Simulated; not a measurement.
Take VBiO$_{4}$ (space group I4_1/a, No. 88; a = 5.1073 Å, c = 11.5760 Å) as the base. Axes: x, y, z lie along a, b, c of the conventional cell.

Structures relaxed with plane-wave PAW DFT at the PBEsol level (unnamed code 420 eV), no spin-orbit coupling, earlier PAW set.

Base:

Simulated powder pattern, Cu Kα1, λ = 1.54056 Å (kinematic, ideal powder, no thermal factors, no anomalous dispersion; the 10 strongest lines at most, above 2 %, up to 2θ = 90°):

```
2θ (°)  I/Imax (%)    hkl
------  ----------  -----
18.98           43  (101)
28.98           13  (103)
29.12          100  (112)
30.87           17  (004)
35.11           22  (200)
40.21           19  (121)
46.15           14  (213)
47.44           29  (204)
53.83           18  (116)
59.36           27  (312)
```

Perturbation: uniaxial stress, 3 GPa compression along x; all other stress components relax to zero.

Question: How do the reflections move or split?

Answer: 
Simulated powder pattern, Cu Kα1, λ = 1.54056 Å (kinematic, ideal powder, no thermal factors, no anomalous dispersion; the 10 strongest lines at most, above 2 %, up to 2θ = 90°):

| 2θ (°) | I/Imax (%) | hkl |
|---|---|---|
| 18.73 | 42 | (011) |
| 19.40 | 43 | (101) |
| 29.08 | 100 | (1 -1 2) |
| 29.34 | 99 | (112) |
| 30.62 | 35 | (004) |
| 34.62 | 23 | (020) |
| 36.12 | 20 | (200) |
| 46.88 | 30 | (024) |
| 48.06 | 28 | (204) |
| 53.64 | 23 | (116) |

The indices refer to the base's conventional cell; one index is shown for lines that coincide. The space group is now C2/c (No. 15).

Load acts through the strain it causes; cell and atoms are relaxed under it. Beyond what the load breaks, stability against distortions was not tested. Vanadium is V(V), d⁰, so the compound is a closed-shell insulator; the final runs are not spin-polarised.
